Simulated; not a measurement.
Input and output of a self-consistent single point for ZrBr3 (P6_3/mcm, 8 atoms in the cell) (unnamed code).

Method: LDA (PW92), PAW files made with PBE (plane waves; the unnamed code).

```yaml
crystal:
  lattice:
    - [6.98904, 0.00000, 0.00000]
    - [-3.49452, 6.05269, 0.00000]
    - [0.00000, 0.00000, 6.25815]
  atoms:
    - { symbol: Zr, position: [0.00000, 0.00000, 0.50000] }
    - { symbol: Zr, position: [0.00000, 0.00000, 0.00000] }
    - { symbol: Br, position: [0.68227, 0.00000, 0.75000] }
    - { symbol: Br, position: [0.31773, 0.00000, 0.25000] }
    - { symbol: Br, position: [0.68227, 0.68227, 0.25000] }
    - { symbol: Br, position: [0.31773, 0.31773, 0.75000] }
    - { symbol: Br, position: [0.00000, 0.68227, 0.75000] }
    - { symbol: Br, position: [0.00000, 0.31773, 0.25000] }
```

Reference input (self-consistent single point, DFT, LDA (PW92), plane waves, PAW files made with PBE): kpoints.mp_grid.grid = 4 4 4; hamiltonian.xc = lda; hamiltonian.pseudopotentials = {kind: paw} (the program's default PAW files); scf.occupations.method = methfessel_paxton; scf.occupations.width = 0.1 eV. This run's input differs from it in these lines:

Unnamed-code input:
```diff
@@ -16,3 +16,3 @@
   mp_grid:
-    grid: [4, 4, 4]
+    grid: [7, 7, 7]
 hamiltonian:
```

Output (repeated stretches shortened):

```
SCF iter   1: F=—  HF=-24342.113087 eV  |F-HF|=—  |Δ(HF+E_count)|=         —  Δρ=9.62e-2  dr2=1.07e2  ethr=3.10e-3  ⟨swp⟩=7.1  Hψ=5387  notcnv=0
all-band conjugate gradients solve this SCF's bands
preconditioner: auto → LDOS
SCF iter   2: F=—  HF=-24332.107148 eV  |F-HF|=—  |Δ(HF+E_count)|=    1.00e1  S|Δr|=    0.00e0  Δρ=5.56e-2  dr2=9.24e0  ethr=3.10e-3  ⟨swp⟩=3.6  Hψ=3252  notcnv=0  defer=53
   [... lines left out ...]
SCF iter   7: F=—  HF=-24328.954389 eV  |F-HF|=—  |Δ(HF+E_count)|=   6.97e-6  S|Δr|=    0.00e0  Δρ=3.52e-5  dr2=6.01e-6  ethr=2.81e-7  ⟨swp⟩=2.0  Hψ=1915  notcnv=0  defer=36
SCF iter   8: F=—  HF=-24328.954409 eV  |F-HF|=—  |Δ(HF+E_count)|=   1.99e-5  S|Δr|=    0.00e0  Δρ=7.46e-6  dr2=2.84e-7  ethr=9.10e-9  ⟨swp⟩=2.1  Hψ=1940  notcnv=0  defer=36
SCF iter   9: F=-24328.954409 eV  HF=-24328.954409 eV  |F-HF|=1.52e-9  |Δ(HF+E_count)|=   8.06e-8  S|Δr|=    0.00e0  Δρ=2.20e-6  dr2=2.37e-8  ethr=1.52e-10  ⟨swp⟩=10.3  Hψ=5911  notcnv=0
SCF 1 converged in 9 iterations: F = -24328.954409 eV  dr2 = 2.37e-8
Stability not checked (fill_not_monotonic)
Free energy (F): -24328.954409 eV
Internal energy: -24328.958731 eV  (E = F + TS)
E sigma→0 (E₀):  -24328.955490 eV
Entropy (-TS):   0.004322 eV (0.540 meV/atom)
Fermi energy:    5.203042 eV
--- Forces (eV/Å), atoms counted from 1 ---
  atom   1  Zr     0.00000000    -0.00000000     0.00000000
  atom   2  Zr     0.00000000     0.00000000     0.00000000
  atom   3  Br     0.58342396     0.00000002     0.00000000
  atom   4  Br    -0.58342396    -0.00000002     0.00000000
   [... lines left out ...]
  atom   8  Br     0.29171200    -0.50525996     0.00000000
--- Stress (GPa, compression-positive) ---
       -3.250389       0.000000      -0.000000
        0.000000      -3.250389       0.000000
       -0.000000       0.000000      -3.768257
  P = ⅓ Tr σ = -3.4230 GPa (-34.230 kbar)
  The stress holds the Pulay correction. Without it, at fixed plane waves, as pw.x and ABINIT print it: P = -3.4384 GPa
```

The run converged in 9 iterations. Against the reference run the free energy drops by 7.7 meV/atom, the pressure hardly changes (-3.52 to -3.42 GPa) and the largest force goes from 0.557 to 0.583 eV/Å.

The starting cell comes from a database of computed structures (which also holds hypothetical and non-ambient phases and stackings), without a prior relaxation at this level. Its lattice was rescaled by a random factor within 2.5 % of one. With a pressure of about -3 GPa the cell is away from its equilibrium volume at this level. The unnamed code's pressure includes its estimate of the finite-basis (Pulay) stress.
